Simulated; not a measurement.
We look at the formation energy of CdSe (wurtzite, P6₃mc) from the elements. Reaction: Se (P3₁21) + Cd (hcp) → CdSe (wurtzite). Negative: the products are lower in energy. The value is per atom of the solid.

CdSe (wurtzite, P6₃mc), 4 atoms in the cell, strained: lattice held at the given values, k-point mesh 8×8×4 on the run's own vectors.
```
CELL_PARAMETERS angstrom
      4.34609     0.00000     0.00000
     -2.17304     3.76382     0.00000
      0.00000     0.00000     7.08984
ATOMIC_POSITIONS crystal
  Cd 0.66667 0.33333 0.49995
  Cd 0.33333 0.66667 0.99995
  Se 0.66667 0.33333 0.87591
  Se 0.33333 0.66667 0.37591
```

Se (P3₁21), 3 atoms in the cell, k-point mesh 12×12×8 on the run's own vectors. Conventional cell: a = 4.0658 Å, b = 4.0658 Å, c = 5.1310 Å, α = 90.00°, β = 90.00°, γ = 120.00°.

Cd (hcp, P6₃/mmc), 2 atoms in the cell, k-point mesh 24×24×10 on the run's own vectors. Conventional cell: a = b = 2.9836 Å, c = 5.5369 Å, α = β = 90.00°, γ = 120.00°.

All numbers come from an electronic-structure code, plane waves with PAW, the program's default PAW set, cutoff 420 eV, 500 eV for r2SCAN. The structures are at rest with PBE+D3(BJ), within the held lattices; other levels are single points on them. HSE06 runs on coarser k-point meshes, mended by the PBE difference between the two meshes. Some cells are metallic or hold partly filled levels, where a hybrid on a coarse mesh is less sure. Neutral cells; Fermi-Dirac smearing of at most 0.10 eV in the solids, energies taken to zero width. The lattices are those relaxed with PBE+D3(BJ) or held as stated, so at other levels the solids can be strained, which adds to the spread. A dispersion term (D3(BJ), or D4 for r2SCAN) was computed beside these levels and is taken off wherever the name lacks it. Static lattices, no vibrational contributions.

**Question.** What is the computed value (PBE+D3(BJ))?

**Answer.** -0.56 eV/atom, for Se (P3₁21) + Cd (hcp) → CdSe (wurtzite).

**Question.** How does the value move with the functional?

**Answer.** 
| Functional | value (eV/atom) | less PBE+D3(BJ) |
|---|---|---|
| PBE | -0.65 | -0.09 |
| r2SCAN+D4 | -0.76 | -0.20 |
| HSE06 | -0.80 | -0.24 |

The levels span 0.24 eV/atom, from HSE06 (-0.80) to PBE+D3(BJ) (-0.56).
